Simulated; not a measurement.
# Hypothetical fluorite HfGe2 under a change: Hf → Ta

Start from HfGe2 in the fluorite structure (space group Fm-3m, No. 225; a = 6.357 Å; a hypothetical phase, not in the database extracts checked).

Perturbation: full substitution Hf → Ta; the structure is relaxed again.

The values are results of PBEsol, PAW, 420 eV (no spin-orbit coupling), earlier PAW set, not measurements. Settings: 13×13×13 k-points, 0.05 eV Fermi–Dirac smearing.

The density rises by 0.77 g/cm³ (8.37 g/cm³ → 9.14 g/cm³) and the lattice parameter a decreases by 0.167 Å (6.357 Å → 6.190 Å). The space group stays Fm-3m (No. 225) and the shortest interatomic distance drops by 0.0724 Å to 2.680 Å. The band gap is still zero.

Whether these cells are dynamically stable was not tested. As relaxed here, TaGe2 is a hypothetical phase, not in the database extracts checked. The final runs are not spin-polarised. An odd electron count without spin: TaGe2. TaGe2 and HfGe2 have a high density of states at the Fermi level and may be magnetic at this level.
